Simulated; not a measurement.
```
CELL_PARAMETERS angstrom
     -0.00365    -4.74055    -4.35962
     -0.00127     4.73778    -4.35630
      5.46479     0.00272     4.36074
ATOMIC_POSITIONS crystal
  Ru 0.58596 0.41843 0.25384
  W  0.22313 0.55666 0.00371
  Ru 0.70653 0.03946 0.00131
  Ru 0.32784 0.16468 0.74781
  Ru 0.45459 0.79178 0.50065
  Ru 0.96036 0.29625 0.50041
  Ru 0.08603 0.91399 0.25048
  Ru 0.83632 0.66481 0.74713
  W  0.53399 0.20280 0.49200
  Ru 0.16346 0.33337 0.24874
  Ru 0.67015 0.83705 0.25219
  Ru 0.29455 0.96318 0.00215
  Ru 0.41844 0.58433 0.74693
  W  0.91374 0.07197 0.74862
  Ru 0.04115 0.70469 0.49761
  W  0.78375 0.45652 0.00641
```

The mixing enthalpy and Vegard's line are taken against end members started in the hexagonal close-packed type and relaxed with the same cell size and mesh. Ru stayed hexagonal close-packed, but W left it for an orthorhombic structure (Cmcm), so the W reference is neither hexagonal close-packed nor the stable body-centred cubic form.

Level of theory: r2SCAN (plane waves to 500 eV, PAW). No spin–orbit coupling; the runs are not spin-polarised. Its k-point mesh 6×6×6, Fermi–Dirac width 0.05 eV.

Task: Give the composition and order of this alloy cell, and its volume, bond lengths and mixing enthalpy.

Result: A 16-atom cell of (Ru,W) started in the hexagonal close-packed structure, site fractions Ru 0.750, W 0.250, short-range order -0.06 in the first shell of the mixed sites (0 is random, a negative value favours unlike neighbours), space group P1 at the end.
| Item | Value |
|---|---|
| volume per atom | 14.10 Å³ |
| Ru–Ru bonds | 2.710 Å on average, from 2.647 to 2.768 (53) |
| Ru–W bonds | 2.701 Å on average, from 2.611 to 2.773 (38) |
| shortest W–W distance | 2.796 Å |
| mixing enthalpy per site of the mixed sublattice | -127 meV |
| departure of the mean lattice parameter from Vegard's line | under 0.15 % |
